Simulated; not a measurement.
The starting structures come from a database of crystals and need not be the phases stable at ambient conditions.

 Where the default PAW files enter, the runs use the earlier of the program's two default sets.

Here is the system:

```
CELL_PARAMETERS angstrom
      4.50617     0.00000     0.00000
      0.00000     6.34882     0.00000
      0.00000     0.00000     4.50617
ATOMIC_POSITIONS crystal
  Al 0.00000 0.00000 0.00000
  In 0.50000 0.50000 0.50000
  Sb 0.50000 0.76663 0.00000
  Sb 0.00000 0.23337 0.50000
```

Space group of this cell: P-4m2. The cell is taken as given.

All values below come from r2SCAN (plane waves, PAW).

The current runs along the normal of the first two printed vectors; no spin-orbit coupling. Scaled by the factor s: both lengths across the current (ions clamped). Meshes 8×6×8 and 8×6 across the current in all rows.

| s | mean pressure (GPa) | slowest mid-gap decay constant κ (1/Å) |
|---|---|---|
| 0.98 | 2.1 | 0.069 |
| 1.00 | -0.1 | 0.055 |
| 1.02 | -1.8 | ? |

Task: Take the slope of the slowest mid-gap decay constant κ against ln s from the two given rows, extrapolate to s = 1.02, and say what the run there gives.

Result: Slope = (0.069 − 0.055) / ln 0.98 = -0.693 1/Å. The line gives 0.055 + (-0.693) × ln 1.02 = 0.041 1/Å. The run gives 0.039 1/Å, 0.002 1/Å under the line, 17 % of the predicted step.
